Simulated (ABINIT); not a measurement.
# A worked fit of the energy against the cutoff, with one run withheld: P (Cm, 4 atoms in the cell)

```
P
1.0
    1.64672    -5.21380     0.00000
    1.64672     5.21380     0.00000
    0.00000     0.00000     4.35810
P
4
Cartesian
  1.64672   4.15331   4.05684
  1.64672   1.06049   1.82779
  1.64672  -1.06049   2.53031
  1.64672  -4.15331   0.35126
```

Computed with PBE, norm-conserving pseudopotentials (PseudoDojo nc-sr-05 PBE standard) (plane waves; ABINIT).

Base settings: pseudos = [P.upf]; ecut = 22 Ha; occopt = 3; tsmear = 0.05 eV; ngkpt = 3 3 2; nshiftk = 1; shiftk = 0 0 0; potentials = PseudoDojo nc-sr-05 PBE standard; nband = 15; kptopt = 1.

The last step of the ladder, which sets the zero, is ecut = 53 Ha.

The starting cell has typed, rounded lattice constants, without a prior relaxation at this level. Its lattice was rescaled by up to half a per cent. One atom was moved a little off its site on purpose. The mesh is very coarse (it stands for a supercell whose shortest vector is 9 Å): a converged loop gives no converged values here.

An empirical form for the window shown: the miss falls exponentially with the largest wave vector, which goes as √cutoff: ln(ΔF) = a + b·√cutoff.

| ecut | √cutoff (√Ha) | F less the last step's (meV/atom) | ln of it |
|---|---|---|---|
| 8.8 Ha | 2.966 | 270.02 | 5.598 |
| 9.9 Ha | 3.146 | ? | ? |
| 11 Ha | 3.317 | 77.89 | 4.355 |
| 12 Ha | 3.464 | 42.06 | 3.739 |
| 13 Ha | 3.606 | 21.68 | 3.076 |

Task: Fit the line to the 4 rows given and predict the withheld one.

Result: Means: x̄ = 3.3382, ȳ = 4.1920. Σ(x − x̄)(y − ȳ) = -0.8826 and Σ(x − x̄)² = 0.2265, so b = -3.896 and a = ȳ − b·x̄ = 17.198; ΔF halves for each 0.18 in √cutoff. The largest residual of the fitted rows is 0.080. At x = 3.146 the line gives 4.941, that is 140 meV/atom. The run gave 148.20 meV/atom, a miss of 8.20 meV/atom (6 %). The table is a window of a longer ladder. The rows were chosen because the form fits them, the withheld one included, so this shows the method and is no test of the form.

Left out of this page: 10 runs of the series outside the window shown, repeating another row's setting, or not comparable.
